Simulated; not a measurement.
Input and output of a self-consistent single point for the (100) slab of TiB2 (cut from a parent of space group no. 191; 9 atoms in the cell) (unnamed code).

Computed with PBE (plane waves, PAW; the unnamed code).

```yaml
crystal:
  lattice:
    - [3.01485, 0.00000, 0.00000]
    - [0.00000, 3.21385, 0.00000]
    - [0.00000, 0.00000, 20.96250]
  atoms:
    - { symbol: Ti, position: [0.25000, 0.00000, 0.37545] }
    - { symbol: B, position: [0.75000, 0.50000, 0.33393] }
    - { symbol: B, position: [0.75000, 0.50000, 0.41696] }
    - { symbol: Ti, position: [0.75000, 0.00000, 0.50000] }
    - { symbol: B, position: [0.25000, 0.50000, 0.45848] }
    - { symbol: B, position: [0.25000, 0.50000, 0.54151] }
    - { symbol: Ti, position: [0.25000, 0.00000, 0.62455] }
    - { symbol: B, position: [0.75000, 0.50000, 0.58303] }
    - { symbol: B, position: [0.75000, 0.50000, 0.66607] }
```

Reference input (self-consistent single point, DFT, PBE, plane waves, default PAW files): basis.ecutwfc = 420 eV; kpoints.mp_grid.grid = 10 9 1; hamiltonian.xc = pbe; hamiltonian.pseudopotentials = {kind: paw} (the program's default PAW files); scf.occupations.method = fermi_dirac; scf.occupations.width = 0.1 eV. This run's input differs from it in these lines:

Unnamed-code input:
```diff
@@ -17,3 +17,3 @@
 basis:
-  ecutwfc: 420.0
+  ecutwfc: 630.0
 kpoints:
```

Output (repeated stretches shortened):

```
SCF iter   1: F=—  HF=-8438.220910 eV  |F-HF|=—  |Δ(HF+E_count)|=         —  Δρ=4.60e-3  dr2=1.23e-1  ethr=1.77e-3  ⟨swp⟩=6.6  Hψ=5195  notcnv=0
all-band conjugate gradients solve this SCF's bands
preconditioner: auto → LDOS
SCF iter   2: F=—  HF=-8438.210095 eV  |F-HF|=—  |Δ(HF+E_count)|=   1.08e-2  Δρ=2.31e-3  dr2=1.71e-2  ethr=2.28e-4  ⟨swp⟩=2.0  Hψ=1944  notcnv=0
SCF iter   3: F=—  HF=-8438.206348 eV  |F-HF|=—  |Δ(HF+E_count)|=   3.75e-3  Δρ=6.26e-4  dr2=1.23e-3  ethr=3.16e-5  ⟨swp⟩=3.4  Hψ=1938  notcnv=0
SCF iter   4: F=—  HF=-8438.206068 eV  |F-HF|=—  |Δ(HF+E_count)|=   2.80e-4  Δρ=1.07e-4  dr2=3.97e-5  ethr=2.27e-6  ⟨swp⟩=2.2  Hψ=1592  notcnv=0
SCF iter   5: F=—  HF=-8438.206060 eV  |F-HF|=—  |Δ(HF+E_count)|=   7.67e-6  Δρ=3.12e-5  dr2=2.31e-6  ethr=7.35e-8  ⟨swp⟩=2.8  Hψ=2096  notcnv=0
SCF iter   6: F=-8438.206061 eV  HF=-8438.206061 eV  |F-HF|=8.83e-8  |Δ(HF+E_count)|=   7.64e-7  Δρ=6.13e-6  dr2=6.92e-8  ethr=1.85e-10  ⟨swp⟩=7.3  Hψ=6116  notcnv=0
SCF 1 converged in 6 iterations: F = -8438.206061 eV  dr2 = 6.92e-8
Free energy (F): -8438.206061 eV
Internal energy: -8438.125771 eV  (E = F + TS)
E sigma→0 (E₀):  -8438.165916 eV
Entropy (-TS):   -0.080290 eV (-8.921 meV/atom)
Fermi energy:    2.274909 eV
--- Forces (eV/Å), atoms counted from 1 ---
  atom   1  Ti     0.00000000     0.00000000    -1.21109263
  atom   2  B      0.00000000     0.00000000     0.97425621
  atom   3  B      0.00000000     0.00000000    -0.32469299
  atom   4  Ti     0.00000000     0.00000000     0.00000000
  atom   5  B      0.00000000     0.00000000     0.01743378
  atom   6  B      0.00000000     0.00000000    -0.01743378
  atom   7  Ti     0.00000000     0.00000000     1.21109263
  atom   8  B      0.00000000     0.00000000     0.32469299
  atom   9  B      0.00000000     0.00000000    -0.97425621
--- Stress (GPa, compression-positive) ---
       -3.316505       0.000000       0.000000
        0.000000      -3.730881       0.000000
        0.000000       0.000000       0.505942
  P = ⅓ Tr σ = -2.1805 GPa (-21.805 kbar)
  The stress holds the Pulay correction. Without it, at fixed plane waves, as pw.x and ABINIT print it: P = -2.1854 GPa
```

The run converged in 6 iterations. Against the reference run the free energy goes down by 1.5 meV/atom and the largest force stays at 1.211 eV/Å.

The starting cell has typed, rounded lattice constants, without a prior relaxation at this level. The slab is cut from that crystal, and its faces are unrelaxed. Its lattice was rescaled by up to half a per cent. Spin polarisation is off. Forces in this geometry exceed 1 eV/Å.
